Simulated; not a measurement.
Base system: P in the black-P type structure (space group Cmce, No. 64; a = 3.323 Å, b = 10.194 Å, c = 4.163 Å; layered, stacked along the Cartesian y axis).

(Cell as relaxed with PBE-D3(BJ).)

Levels (PAW, earlier PAW set): PBE-D3(BJ) (420 eV, without spin-orbit coupling); r2SCAN+rVV10 (500 eV, scalar-relativistic without spin-orbit coupling).

Each level relaxes its own structure.

```json
[
 {"quantity": "volume per atom", "PBE-D3(BJ)": "17.63 Å³", "r2SCAN+rVV10": "[?]"},
 {"quantity": "space group", "PBE-D3(BJ)": "Cmce (No. 64)", "r2SCAN+rVV10": "[?]"},
 {"quantity": "band gap", "PBE-D3(BJ)": "zero", "r2SCAN+rVV10": "[?]"}
]
```

**Question.** Predict the r2SCAN+rVV10 column.

**Answer.** 
- volume per atom, r2SCAN+rVV10: 19.71 Å³
- space group, r2SCAN+rVV10: Cmce (No. 64)
- band gap, r2SCAN+rVV10: zero

PBE-D3(BJ)'s volume per atom lies 2.085 Å³ below r2SCAN+rVV10's (10.6 %); the two agree on the space group and band gap. The two levels end in clearly different cell shapes (a soft spacing or a collapse), which may drive these differences. Neither level is exact; r2SCAN+rVV10 is the comparison here, not a measurement.

No phonon test of stability was made. Gaps under 0.05 eV, about the width of the smearing, are given as zero. The zero or small gap of P can change with the level of theory.
